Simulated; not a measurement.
Take NaCl in the rock salt structure (space group Fm-3m, No. 225; a = 5.6955 Å) as the base.

The values are results of DFT with PBE, PAW potentials and a 420 eV plane-wave cutoff, spin-orbit coupling left out, not measurements.

Base values:

| Property | Value |
|---|---|
| Valley order | Γ 5.00 eV; X along ⟨100⟩ 7.43 eV |
| Smallest direct gap | 5.00 eV |

One thing is altered: a hydrostatic pressure of 50 GPa.

**Question.** What does the calculation give for the valley order after the change?

**Answer.** The valley order (the lowest conduction-band minima on the path, energy above the VBM, named in the base's zone) changes from Γ 5.00 eV; X along ⟨100⟩ 7.43 eV to X along ⟨100⟩ 6.71 eV; L along ⟨111⟩ 7.87 eV; Γ 8.24 eV.

**Question.** What happens to the smallest direct gap?

**Answer.** The smallest direct gap rises by 3.047 eV to 8.04 eV.

Load acts through the strain it causes; cell and atoms are relaxed under it. No phonon test of stability was made. The crystal was kept in the rock salt structure, though real NaCl goes over to the CsCl structure below this pressure, so the values at 50 GPa are for a hypothetical phase.
